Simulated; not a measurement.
Consider a periodic stack without vacuum, TiAl (0 0 1) on hexagonal La2O3 (0 0 1), one O vacancy in the substrate in the third O layer from each interface (film strained to the substrate, started from cuts of the bulks and a machine-learned relaxation): substrate slab La12O22, film Ti15Al10, surface cells [[0, -1], [3, 1]] and [[1, -1], [3, 2]], film strained by -1.4 and +2.5 %, outermost planes O/O and Ti/Ti as cut, which need not be the usual terminations and can put a slab off its formula. Its start:

```yaml
crystal:
  lattice:
    - [3.94066, 0.00000, 0.00778]
    - [1.97033, 10.23813, 0.06843]
    - [0.54914, 2.72610, 24.87291]
  atoms:
    - { symbol: La, position: [0.45489, 0.05270, 0.24476] }
    - { symbol: La, position: [0.80494, 0.38554, 0.24366] }
    - { symbol: La, position: [0.14786, 0.70199, 0.23635] }
    - { symbol: La, position: [0.88586, 0.20529, 0.12394] }
    - { symbol: La, position: [0.21610, 0.52635, 0.11875] }
    - { symbol: La, position: [0.62171, 0.85733, 0.10550] }
    - { symbol: O, position: [0.33666, 0.29788, 0.18189] }
    - { symbol: O, position: [0.73812, 0.59286, 0.18842] }
    - { symbol: O, position: [0.46901, 0.05017, 0.14385] }
    - { symbol: O, position: [0.77685, 0.42180, 0.10067] }
    - { symbol: O, position: [0.15984, 0.76847, 0.13713] }
    - { symbol: O, position: [0.73375, 0.21041, 0.03385] }
    - { symbol: O, position: [0.01483, 0.64023, 0.03211] }
    - { symbol: O, position: [0.38210, 0.84881, 0.02315] }
    - { symbol: La, position: [0.44886, 0.98755, 0.49955] }
    - { symbol: La, position: [0.80930, 0.31803, 0.49382] }
    - { symbol: La, position: [0.06868, 0.64189, 0.49270] }
    - { symbol: La, position: [0.89628, 0.13554, 0.37494] }
    - { symbol: La, position: [0.24658, 0.45476, 0.37211] }
    - { symbol: La, position: [0.58359, 0.77767, 0.36593] }
    - { symbol: O, position: [0.34165, 0.22826, 0.42268] }
    - { symbol: O, position: [0.71774, 0.55670, 0.42271] }
    - { symbol: O, position: [0.46186, 0.00721, 0.35489] }
    - { symbol: O, position: [0.80582, 0.35119, 0.34216] }
    - { symbol: O, position: [0.13207, 0.69587, 0.33974] }
    - { symbol: O, position: [0.90612, 0.14134, 0.26943] }
    - { symbol: O, position: [0.25326, 0.48402, 0.27300] }
    - { symbol: O, position: [0.58213, 0.82795, 0.25904] }
    - { symbol: O, position: [0.41868, 0.94930, 0.59140] }
    - { symbol: O, position: [0.75625, 0.34279, 0.58741] }
    - { symbol: O, position: [0.08642, 0.58756, 0.58629] }
    - { symbol: O, position: [0.90210, 0.08769, 0.48754] }
    - { symbol: O, position: [0.25605, 0.42693, 0.49645] }
    - { symbol: O, position: [0.49370, 0.78200, 0.47442] }
    - { symbol: Ti, position: [0.53831, 0.24434, 0.64371] }
    - { symbol: Ti, position: [0.92167, 0.44645, 0.63650] }
    - { symbol: Ti, position: [0.30129, 0.64142, 0.64483] }
    - { symbol: Ti, position: [0.70704, 0.84284, 0.64823] }
    - { symbol: Ti, position: [0.12959, 0.03779, 0.64577] }
    - { symbol: Al, position: [0.61770, 0.01912, 0.72883] }
    - { symbol: Al, position: [0.02004, 0.22166, 0.72675] }
    - { symbol: Al, position: [0.42104, 0.41805, 0.72518] }
    - { symbol: Al, position: [0.81989, 0.61202, 0.72774] }
    - { symbol: Al, position: [0.21819, 0.81663, 0.72963] }
    - { symbol: Ti, position: [0.51562, 0.19845, 0.80851] }
    - { symbol: Ti, position: [0.91757, 0.39387, 0.80989] }
    - { symbol: Ti, position: [0.31906, 0.58890, 0.80962] }
    - { symbol: Ti, position: [0.71928, 0.79019, 0.80853] }
    - { symbol: Ti, position: [0.11547, 0.99694, 0.80958] }
    - { symbol: Al, position: [0.61353, 0.97219, 0.88872] }
    - { symbol: Al, position: [0.01180, 0.17673, 0.89085] }
    - { symbol: Al, position: [0.41321, 0.36865, 0.89346] }
    - { symbol: Al, position: [0.81018, 0.56620, 0.89231] }
    - { symbol: Al, position: [0.21507, 0.76682, 0.88970] }
    - { symbol: Ti, position: [0.51870, 0.14921, 0.97649] }
    - { symbol: Ti, position: [0.89841, 0.34208, 0.97984] }
    - { symbol: Ti, position: [0.27995, 0.54955, 0.97545] }
    - { symbol: Ti, position: [0.71179, 0.74384, 0.97561] }
    - { symbol: Ti, position: [0.11370, 0.94999, 0.96632] }
```

The start was prepared with a machine-learned potential, and the result is one local minimum, with the in-plane cell held and forces under 0.04 eV/Å; the film can end far from its bulk form.

The numbers are results of PBE (plane waves to 420 eV, PAW), not measurements. Spin–orbit coupling is left out; the runs are not spin-polarised; PBE gaps are too small against experiment. Its k-point mesh 7×3×1, Fermi–Dirac width 0.05 eV.

Predict the relaxed interface.

The period is 24.29 Å, the gaps between the outermost planes at the two interfaces comes out as 1.05 and 0.95 Å and the La–Ti contacts across the interfaces within 1.22 times the sum of covalent radii comes out as 22, mean 3.88 Å. The O–Ti contacts across the interfaces within 1.22 times the sum of covalent radii is 13, mean 1.94 Å.
